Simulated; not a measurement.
Base system: YN in the rock salt structure (space group Fm-3m, No. 225; a = 4.8562 Å). Axes: x, y, z lie along the cube axes.

Method: PBEsol/PAW, without spin-orbit coupling.

Strains are applied to the cell and any free atomic positions relax.

One change was made to it. Results:

```json
[
 {"quantity": "band gap", "base": "0.08 eV", "after": "zero"},
 {"quantity": "energy relative to the base (free energy F)", "base": "0 meV/atom", "after": "+3.7 meV/atom"},
 {"quantity": "pressure (mean of the normal stresses, compression positive)", "base": "0.0 GPa", "after": "2.8 GPa"}
]
```

**Question.** Name the change that was made.
(A) uniaxial strain ε_zz = −1.50 %
(B) uniaxial strain ε_zz = −2.00 %
(C) uniaxial strain ε_zz = +1.50 %
(D) uniaxial strain ε_zz = −1.00 %

**Answer.** A, uniaxial strain ε_zz = −1.50 %. For comparison, the pressure in the other runs: uniaxial strain ε_zz = −2.00 % gives 3.8 GPa; uniaxial strain ε_zz = +1.50 % gives -2.39 GPa; uniaxial strain ε_zz = −1.00 % gives 1.8 GPa.

The mesh was chosen for an insulator and is coarse for the gapless case. No phonon test of stability was made. The final runs are not spin-polarised. A zero or small gap of YN can be the functional's error rather than a property of the material.
